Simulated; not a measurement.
# Short convergence ladders for a (001) slab of SnSe2 (cut from a parent of space group no. 164; 6 atoms in the cell)

```
CELL_PARAMETERS angstrom
      3.79857     0.00000     0.00000
     -1.89928     3.28966     0.00000
      0.00000     0.00000    23.18230
ATOMIC_POSITIONS crystal
  Sn 0.00000 0.00000 0.36797
  Se 0.33333 0.66667 0.43399
  Se 0.66667 0.33333 0.30195
  Sn 0.00000 0.00000 0.63203
  Se 0.33333 0.66667 0.69805
  Se 0.66667 0.33333 0.56601
```

Base method: LDA (PW92), default PAW files made with PBE (plane waves).

Base settings: basis.ecutwfc = 420 eV; kpoints.mp_grid.grid = 7 7 1; hamiltonian.xc = lda; hamiltonian.pseudopotentials = {kind: paw} (the program's default PAW files); scf.occupations.method = fermi_dirac; scf.occupations.width = 0.05 eV.

The count of work is k-points × plane waves × bands × iterations; it is no time. Core times come from one kind of shared machine, to one figure; runs under 30 s give none.

**The vacuum**

The mesh stays at the base's, so the ladder's end is converged at best in this setting alone.

Only quantities that move along the ladder and can be compared are tabulated.

```csv
vacuum between outermost atoms (Å),free energy less the last step's (meV/atom),largest difference of a force vector from the last step's (eV/Å),gap on the mesh (eV),count of work / last
3.0,-28.15,0.105,0.814,0.28
4.0,-10.60,0.076,0.850,0.30
5.0,-2.29,0.021,0.834,0.36
6.0,-0.34,0.004,0.831,0.35
7.0,-0.01,0.001,0.830,0.37
8.0,0.02,0.001,0.830,0.39
10.0,0.02,0.001,0.830,0.43
12.0,0.01,0.001,0.830,0.48
14.0,0.01,0.000,0.830,0.53
17.0,0.01,0.000,0.830,0.67
20.0,0.01,0.001,0.830,0.66
25.0,0.01,0.001,0.830,0.88
30.0,0.00,0.000,0.830,1.0
```

Smallest vacuum between outermost atoms (Å) that holds the gap on the mesh within 0.01 eV of the last step, with all finer ones: 5.0, at 0.36 of the last step's count of work; the step before is off by 0.020 eV.

Smallest vacuum between outermost atoms (Å) that holds the free energy within 2 meV/atom of the last step, with all finer ones: 6.0, at 0.35 of the last step's count of work; the step before is off by 2.3 meV/atom.

Smallest vacuum between outermost atoms (Å) that holds the forces within 0.01 eV/Å of the last step, with all finer ones: 6.0, at 0.35 of the last step's count of work; the step before is off by 0.021 eV/Å.

**The plane-wave cutoff**

The mesh stays at the base's, so the ladder's end is converged at best in this setting alone.

Only quantities that move along the ladder and can be compared are tabulated.

| basis.ecutwfc | free energy less the last step's (meV/atom) | largest difference of a force vector from the last step's (eV/Å) | gap on the mesh (eV) | count of work / last |
|---|---|---|---|---|
| 210 eV | 2395.70 | 0.091 | 0.808 | 0.13 |
| 250 eV | 425.29 | 0.025 | 0.834 | 0.16 |
| 295 eV | 42.42 | 0.016 | 0.830 | 0.21 |
| 355 eV | 4.22 | 0.006 | 0.830 | 0.28 |
| 420 eV | 1.58 | 0.002 | 0.830 | 0.36 |
| 505 eV | 0.41 | 0.000 | 0.830 | 0.46 |
| 630 eV | 0.11 | 0.000 | 0.830 | 0.66 |
| 840 eV | 0.00 | 0.000 | 0.830 | 1.0 |

Coarsest basis.ecutwfc that holds the gap on the mesh within 0.02 eV of the last step, with all finer ones: 250 eV, at 0.16 of the last step's count of work; the step before is off by 0.022 eV.

Coarsest basis.ecutwfc that holds the forces within 0.01 eV/Å of the last step, with all finer ones: 355 eV, at 0.28 of the last step's count of work; the step before is off by 0.016 eV/Å.

Coarsest basis.ecutwfc that holds the free energy within 5 meV/atom of the last step, with all finer ones: 355 eV, at 0.28 of the last step's count of work; the step before is off by 42 meV/atom.

**The depth of the relaxed slab**

On a (001) slab of SnSe2 (cut from a parent of space group no. 164; 3 atoms in the cell), and deeper slabs.

In this ladder: relax = atoms; relax.f_tol = 0.02 eV/Å.

Surface energy = (E_slab − N e_bulk)/2A, with e_bulk from the bulk crystal on its finest mesh (429 k-points); errors per atom of slab and bulk, whose meshes differ, grow with N.

The mesh stays at the base's, so the ladder's end is converged at best in this setting alone.

Only quantities that move along the ladder and can be compared are tabulated.

```csv
atoms,surface energy (J/m²),gap on the mesh (eV),relaxation steps,core time / last (rough)
3,0.090,0.814,4,–
9,0.047,0.589,5,0.2
12,0.029,0.497,7,0.4
15,0.010,0.415,7,1
```

Smallest size that holds the gap on the mesh within 0.1 eV: not settled: the last two steps still differ by 0.082 eV, over half the tolerance, so the ladder does not show it.

State of the surface energy at the end of the ladder: still drifting one way, by 0.036 J/m² over the last two steps, so the last step is no safe reference. The fall is nearly linear in the number of atoms, the mark of a mismatch between e_bulk and the energy per atom inside the slabs, not of the surface itself. The slabs' atoms were relaxed, while the crystal they were cut from had no prior relaxation, which can cause such a fall.

On the base run: the starting cell has typed, rounded lattice constants, without a prior relaxation at this level. The slab is cut from that crystal, and its faces are unrelaxed. Its lattice was rescaled by up to half a per cent. Spin polarisation is off, though cut faces can carry moments; a gap of a slab can lie between surface states. Another mesh or the band path of this cell gives a smaller gap, so this value is not converged in the mesh.

Left out of this page: 1 run of the series outside the window shown, repeating another row's setting, or not comparable.

Keys are those of the program.
